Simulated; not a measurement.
Start from SrTiO3 in the cubic perovskite structure (space group Pm-3m, No. 221; a = 3.936 Å). Axes: x, y, z lie along the cube axes.

One thing is altered: tensile biaxial strain of 0.79 % in the plane normal to [001], as in epitaxy on a mismatched substrate; the out-of-plane cell vector and the atoms relax.

Levels (PAW, earlier PAW set): PBE (420 eV, without spin-orbit coupling); r2SCAN (500 eV, no spin-orbit coupling); HSE06 (420 eV, no SOC); PBE+SOC (420 eV, with spin-orbit coupling).

One geometry, relaxed with PBE, under each level:

| level | band gap | lowest conduction level above the VBM at special points | electron mass | pressure |
|---|---|---|---|---|
| PBE | 1.80 eV | Γ 1.80 eV; Z 1.96 eV; X 1.97 eV; R 3.59 eV | – | -1.77 GPa |
| r2SCAN | 2.17 eV | Γ 2.17 eV; Z 2.32 eV; X 2.32 eV; R 3.93 eV | – | -5.79 GPa |
| HSE06 | 3.24 eV | Γ 3.24 eV; Z 3.42 eV; X 3.42 eV | – | – |
| PBE+SOC | 1.79 eV | Γ 1.79 eV; Z 1.96 eV; X 1.96 eV; R 3.58 eV | 2.2 mₑ out of plane, 0.43 mₑ in plane (at Γ) | -1.77 GPa |

Single points use the geometry relaxed with PBE. Their cutoffs differ, which shifts pressures a little. HSE06 was sampled on its mesh, a few special points and the semilocal edge points, so its gap is an upper bound. The spin-orbit shifts are approximate. Effective masses come from finite differences of ±0.01 Å⁻¹. Stability against distortions was not tested. The runs without spin-orbit coupling are not spin-polarised. Many cubic perovskites are stable only at high temperature; tilts and polar distortions were not tested. Labels are those of the standard path for the cell's own space group.
